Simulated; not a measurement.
A 63-atom cell of Se vacancy in zinc-blende ZnSe, charge +1, off equilibrium (a step of a relaxation). These are PBE, PAW (plane waves to 420 eV) values and carry that method's errors. 2×2×2 shifted k-points, spin-polarised from a moment of 1 μB. The relaxation began from the geometry relaxed at the charge before, with small random moves.

```
63
Lattice="11.469 0.000 0.000 0.000 0.000 -11.469 0.000 11.469 0.000" Properties=species:S:1:pos:R:3 pbc="T T T"
Zn     0.006    -0.036    -0.002
Zn    -0.365     2.548    -3.225
Zn     3.239     2.502     0.371
Zn     2.866    -0.046    -2.863
Se     1.463     1.415    -4.318
Se     4.324     1.412    -1.458
Se     4.327     4.267    -4.317
Zn    -0.365     6.064     0.375
Zn     0.007     8.646    -2.859
Zn     2.865     8.648    -0.003
Zn     3.222     6.118    -3.208
Se     1.437    10.034    -1.436
Se     1.405     7.187    -4.317
Se     4.320     7.189    -1.402
Se     4.310    10.037    -4.300
Zn    -0.012    -0.019    -5.755
Zn     0.009     2.868    -8.557
Zn     2.870     2.872    -5.776
Zn     2.881    -0.024    -8.574
Se     1.435     4.303    -7.171
Se     1.399     1.409   -10.012
Se     4.311     1.431    -7.166
Se     4.329     4.331   -10.013
Zn     0.002     5.737    -5.774
Zn    -0.009     8.629    -8.580
Zn     2.877     8.626    -5.760
Zn     2.865     5.727    -8.556
Se     1.434    10.034    -7.161
Se     1.463     7.194   -10.009
Se     4.300     7.172    -7.165
Se     4.308    10.040   -10.027
Zn     5.758    -0.021     0.005
Zn     5.772     2.872    -2.861
Zn     8.565     2.872     0.003
Zn     8.583    -0.018    -2.873
Se     7.167     4.296    -1.431
Se     7.170     1.430    -4.297
Se    10.019     1.412    -1.398
Se    10.013     4.337    -4.318
Zn     5.783     5.732    -0.002
Zn     5.760     8.626    -2.879
Zn     8.585     8.623     0.007
Zn     8.561     5.727    -2.860
Se     7.165    10.033    -1.434
Se     7.169     7.175    -4.306
Se    10.015     7.186    -1.461
Se    10.029    10.035    -4.303
Zn     5.739    -0.006    -5.733
Zn     5.758     2.864    -8.577
Zn     8.583     2.860    -5.759
Zn     8.596    -0.001    -8.591
Se     7.173     4.305    -7.166
Se     7.174     1.431   -10.032
Se    10.037     1.426    -7.166
Se    10.011     4.273   -10.010
Zn     5.756     5.740    -5.758
Zn     5.737     8.611    -8.595
Zn     8.595     8.604    -5.737
Zn     8.577     5.748    -8.578
Se     7.167    10.037    -7.162
Se     7.175     7.169   -10.031
Se    10.029     7.169    -7.167
Se    10.034    10.036   -10.036
```

Task: Which atoms (counted from 1) feel the largest forces, and how much energy is released by the end of this relaxation?

Result: 
```csv
atom,Fx,Fy,Fz,size (eV/Å)
Zn2,0.16,-0.21,0.13,0.30
Zn8,0.14,0.20,-0.16,0.29
Zn11,0.01,-0.25,-0.11,0.28
Se55,-0.07,-0.20,0.13,0.25
Se39,-0.09,0.14,-0.13,0.22
Se14,0.12,0.09,0.15,0.21
```
Relaxation lowers the energy by 0.19 eV.
